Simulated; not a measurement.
# A computed series for P: point defects

The reference is a 24-atom supercell of P in the black-P type structure (space group Cmce, No. 64; layered, stacked along the Cartesian y axis) at its relaxed geometry.

```xyz
24
Lattice="4.9837 -5.0975 0.0000 4.9837 5.0975 0.0000 0.0000 0.0000 8.3260" Properties=species:S:1:pos:R:3 pbc="T T T"
P      6.6449     1.0847     0.2989
P      6.6449     1.0847     4.4619
P      4.9837    -4.0128     0.2989
P      4.9837    -4.0128     4.4619
P      3.3224     1.0847     0.2989
P      3.3224     1.0847     4.4619
P      6.6449    -1.0847     3.8641
P      6.6449    -1.0847     8.0271
P      4.9837     4.0128     3.8641
P      4.9837     4.0128     8.0271
P      3.3224    -1.0847     3.8641
P      3.3224    -1.0847     8.0271
P      1.6612     1.0847     1.7826
P      1.6612     1.0847     5.9456
P      4.9837     1.0847     1.7826
P      4.9837     1.0847     5.9456
P      8.3061     1.0847     1.7826
P      8.3061     1.0847     5.9456
P      1.6612    -1.0847     2.3804
P      1.6612    -1.0847     6.5434
P      4.9837    -1.0847     2.3804
P      4.9837    -1.0847     6.5434
P      8.3061    -1.0847     2.3804
P      8.3061    -1.0847     6.5434
```

One neutral defect a cell, atoms relaxed at fixed cell.

Level of theory: PBE-D3(BJ), no spin-orbit coupling.

```csv
case,pressure,largest displacement of a host atom from its site in the perfect cell
perfect supercell,0.0 GPa,–
P interstitial (started 2.01 Å from the nearest host atom),[?],[?]
"Li interstitial (started 1.90 Å from the nearest host atom), symmetric start",1.1 GPa,0.46 Å
Cu on a P site,-0.6 GPa,0.17 Å
"H interstitial (started 2.01 Å from the nearest host atom), symmetric start",-0.1 GPa,0.17 Å
"P interstitial (started 1.90 Å from the nearest host atom), symmetric start",1.0 GPa,0.52 Å
```

Question: What belongs in the blanks?

Answer: 
- P interstitial (started 2.01 Å from the nearest host atom), pressure: 0.8 GPa
- P interstitial (started 2.01 Å from the nearest host atom), largest displacement of a host atom from its site in the perfect cell: 1.15 Å

The cell is small, so the values are those of an ordered compound at a high defect concentration; dilute-limit values will differ. Defects with a symmetric start kept the site's symmetry and may sit on a saddle; the others started slightly shaken. The final runs are not spin-polarised.
